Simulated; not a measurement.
## fluorite-type NiSi2 (0 0 1) on silicon (0 0 1), half a monolayer of Te at both interfaces (film strained to the substrate, faces as cut)

A periodic stack without vacuum, fluorite-type NiSi2 (0 0 1) on silicon (0 0 1), half a monolayer of Te at both interfaces (film strained to the substrate, faces as cut): substrate slab Si24, film Ni8Si16Te2, surface cells [[-2, 0], [-1, -1]] and [[-2, 0], [-1, -1]], film strained by +0.5 and +0.5 %, faces Si/Si and Si/Ni as cut (like faces can put a slab off its formula).

The start was prepared with a machine-learned potential, and the result is one local minimum, with the in-plane cell held and forces under 0.04 eV/Å; the film can end far from its bulk form.

Method: PBE (plane waves to 420 eV, PAW). Spin–orbit coupling is left out; the runs are not spin-polarised. Its k-point mesh 4×7×1, Fermi–Dirac width 0.05 eV.

- interface area = 29.9 Å²
- period = 30.74 Å
- gaps between the outermost planes at the two interfaces = 0.88 and 1.08 Å
- Si–Te contacts across the interfaces within 1.22 times the sum of covalent radii = 4, mean 2.60 Å
- Si–Si contacts across the interfaces within 1.22 times the sum of covalent radii = 1, mean 2.67 Å
- estimate of the barrier = withheld, since the two interfaces are unlike
- slope of the mean potential energy in the substrate = -1.6 MV/cm × e

```xyz
50
Lattice="7.7357 -0.0001 0.0062 0.0000 3.8667 0.0980 3.2470 1.1275 30.7787" Properties=species:S:1:pos:R:3 pbc="T T T"
Si     3.6270     4.2854     1.8807
Si     7.8923     4.2845     1.9241
Si     1.8675     4.3221     0.2263
Si     5.7736     4.3134     0.8981
Si     5.7560     2.2817     4.5732
Si     1.9028     2.2816     4.6231
Si     3.7989     2.3168     3.2147
Si     7.7291     2.3159     3.2469
Si     3.8256     4.1457     7.3852
Si     7.6951     4.1459     7.3779
Si     1.8987     4.1805     6.0251
Si     5.7567     4.1803     6.0017
Si     5.7605     2.1444    10.0303
Si     1.8867     2.1421    10.0966
Si     3.8120     2.1777     8.7021
Si     7.7050     2.1779     8.6963
Si     3.8898     4.0073    12.8491
Si     7.6363     4.0074    12.8537
Si     1.8946     4.0403    11.5308
Si     5.7641     4.0436    11.4269
Si     5.7539     1.9986    15.8601
Si     1.8218     2.0160    15.1343
Si     3.9759     2.0393    14.1792
Si     7.4393     2.0394    14.1808
Ni     3.3869     3.7553    22.8115
Ni     7.2633     3.7530    22.9086
Ni     5.3839     1.8872    20.1839
Ni     9.1460     1.8887    20.1164
Ni     3.3342     3.6174    28.1740
Ni     7.2928     3.6189    28.0684
Ni     5.2815     1.7521    25.4427
Ni     9.2109     1.7575    25.4351
Si     9.1562     3.7890    21.4752
Si     5.3658     3.7881    21.5229
Si     3.3666     1.8556    21.4371
Si     7.2759     1.8545    21.4839
Si     3.3879     1.9190    18.9119
Si     6.8788     1.9367    18.2761
Si     8.4206     3.8586    18.7717
Si     5.0475     3.8561    18.8354
Si     9.2113     3.6576    26.7873
Si     5.2901     3.6491    26.9389
Si     3.3973     1.7152    26.9117
Si     7.2231     1.7159    26.8425
Si     3.3883     1.7877    24.1198
Si     7.2410     1.7862    24.1770
Si     9.2117     3.7232    24.1693
Si     5.3053     3.7186    24.1983
Te     2.4374     3.9088    16.7829
Te     9.1075     3.5544    29.8753
```
